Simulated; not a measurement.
Starting structure for the (10-11) surface of corundum in its 1x1 cell (cut with top plane Al, bottom plane Al), relaxed from an ideal cut (the real face may reconstruct), outermost plane spacing 0.41 Å in the ideal cut (one of several cuts of this face), with 1.33 Al a cell over the bulk's ratio.

```yaml
crystal:
  lattice:
    - [4.80875, 0.00000, 0.00000]
    - [2.40438, 4.58998, 0.00000]
    - [0.00000, 0.00000, 27.00000]
  atoms:
    - { symbol: Al, position: [0.79849, 0.40302, 0.30121] }
    - { symbol: O, position: [0.96550, 0.68140, 0.31623] }
    - { symbol: Al, position: [0.52011, 0.95978, 0.33124] }
    - { symbol: O, position: [0.08899, 0.12822, 0.34472] }
    - { symbol: O, position: [0.54821, 0.59738, 0.36124] }
    - { symbol: Al, position: [0.11709, 0.76582, 0.37472] }
    - { symbol: O, position: [0.67170, 0.04420, 0.38974] }
    - { symbol: Al, position: [0.83871, 0.32258, 0.40475] }
    - { symbol: O, position: [0.10139, 0.49102, 0.41823] }
    - { symbol: O, position: [0.17301, 0.96018, 0.43475] }
    - { symbol: Al, position: [0.43569, 0.12862, 0.44823] }
    - { symbol: O, position: [0.60270, 0.40700, 0.46325] }
    - { symbol: Al, position: [0.15731, 0.68538, 0.47826] }
    - { symbol: O, position: [0.72619, 0.85382, 0.49174] }
    - { symbol: O, position: [0.18541, 0.32298, 0.50826] }
    - { symbol: Al, position: [0.75429, 0.49142, 0.52174] }
    - { symbol: O, position: [0.30890, 0.76980, 0.53675] }
    - { symbol: Al, position: [0.47591, 0.04818, 0.55177] }
    - { symbol: O, position: [0.73859, 0.21662, 0.56525] }
    - { symbol: O, position: [0.81021, 0.68578, 0.58177] }
    - { symbol: Al, position: [0.07289, 0.85423, 0.59525] }
    - { symbol: O, position: [0.23989, 0.13260, 0.61026] }
    - { symbol: Al, position: [0.79451, 0.41098, 0.62528] }
    - { symbol: O, position: [0.36339, 0.57942, 0.63876] }
    - { symbol: O, position: [0.82261, 0.04858, 0.65528] }
    - { symbol: Al, position: [0.39149, 0.21703, 0.66876] }
    - { symbol: O, position: [0.94610, 0.49540, 0.68377] }
    - { symbol: Al, position: [0.11311, 0.77378, 0.69879] }
```

Calculation: PBE (plane waves to 420 eV, PAW).

Slab: 28 atoms, Al12O16, 10.7 Å thick at the start; k 6x6x1, smearing 0.025 eV, dipole-corrected; all atoms relaxed; symmetry of the start imposed; no spin, no spin-orbit, no U.

Q: Which atoms move most when this structure relaxes, how far, and what energy is gained?

A: the energy falls by 1.64 eV; 2 Al–O bonds broke. Moves over a fifth of the largest (Å, atoms counted from 1):

| atom | Δx | Δy | Δz |
|---|---|---|---|
| Al1 | 1.47 | -0.30 | -0.28 |
| Al28 | -1.47 | 0.30 | 0.28 |
| Al3 | 0.03 | -0.28 | 0.17 |
| Al26 | -0.03 | 0.28 | -0.17 |

Path of the relaxation:

```
step  E − E_final (eV)  largest force component (eV/Å)
----  ----------------  ------------------------------
1                1.643                           1.769
4                0.795                           0.242
7                0.756                           0.075
10               0.584                           0.263
13               0.368                           0.210
16               0.036                           0.250
18               0.003                           0.081
21               0.000                           0.010
```
